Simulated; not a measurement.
## Variants of one calculation on a (101) slab of Y (cut from a parent of space group no. 194; 8 atoms in the cell)

```yaml
crystal:
  lattice:
    - [3.64257, 0.00000, 0.00000]
    - [-1.82129, 6.67201, 0.00000]
    - [0.00000, 0.00000, 26.65550]
  atoms:
    - { symbol: Y, position: [0.83250, 0.16242, 0.30013] }
    - { symbol: Y, position: [0.48722, 0.47719, 0.38828] }
    - { symbol: Y, position: [0.21881, 0.93976, 0.40416] }
    - { symbol: Y, position: [0.86472, 0.24660, 0.49201] }
    - { symbol: Y, position: [0.61924, 0.71635, 0.50808] }
    - { symbol: Y, position: [0.26892, 0.02785, 0.59599] }
    - { symbol: Y, position: [0.99962, 0.48710, 0.61270] }
    - { symbol: Y, position: [0.63808, 0.80097, 0.69866] }
```

Base run A: PBEsol, PAW files made with PBE, self-consistent single point.

Its settings: kpoints.mp_grid.grid = 6 3 1; hamiltonian.xc = pbesol; hamiltonian.pseudopotentials = {kind: paw} (the program's default PAW files); scf.occupations.method = methfessel_paxton; scf.occupations.width = 0.0147 Ry.

The starting cell comes from a database of computed structures (which also holds hypothetical and non-ambient phases and stackings), without a prior relaxation at this level. The slab is cut from that crystal, and its faces are unrelaxed. Its atoms were displaced at random.

ΔF is the free energy per atom less that of run A. 

Runs:
- B: vacuum of 8 angstrom (first run: 16 Å); efield.axis: default → 3; efield.dipole_correction: default → true
- C: kpoints.mp_grid.grid: 6 3 1 → 4 3 1; kpoints.mp_grid.shift: default → 0.5 0.5 0
- D: vacuum of 18 angstrom (first run: 16 Å)
- E: crystal.symmetry.detect: default → false
- F: 3 x 1 x 1 supercell, mesh divided to match; kpoints.mp_grid.grid: 6 3 1 → 2 3 1
- G: kpoints.mp_grid.grid: 6 3 1 → 12 7 1
- H: scf.mixing.preconditioner: default (the program chose LDOS) → kerker; scf.mixing.q_tf: default → 0.2
- I: scf.mixing.algorithm: default (the program chose MSR1) → broyden; scf.mixing.beta: default → 0.02

| run | ΔF (meV/atom) | largest force (eV/Å) | k-points | valence electrons |
|---|---|---|---|---|
| A | 0.00 | 0.779 | 10 | 88 |
| B | -0.19 | 0.775 | 10 | 88 |
| C | 0.76 | 0.810 | 6 | 88 |
| D | 0.00 | 0.779 | 10 | 88 |
| E | 0.00 | 0.779 | 10 | 88 |
| F | 0.00 | 0.779 | 4 | 264 |
| G | 0.18 | 0.781 | 43 | 88 |
| H | 0.00 | 0.779 | 10 | 88 |
| I | 0.00 | 0.779 | 10 | 88 |

Run C against A: The free energy hardly moves (within 1 meV/atom) and the largest force goes from 0.779 to 0.810 eV/Å.

Run E against A: The free energy stays essentially unchanged (within 1 meV/atom) and the largest force stays at 0.779 eV/Å.

Keys are those of the program.
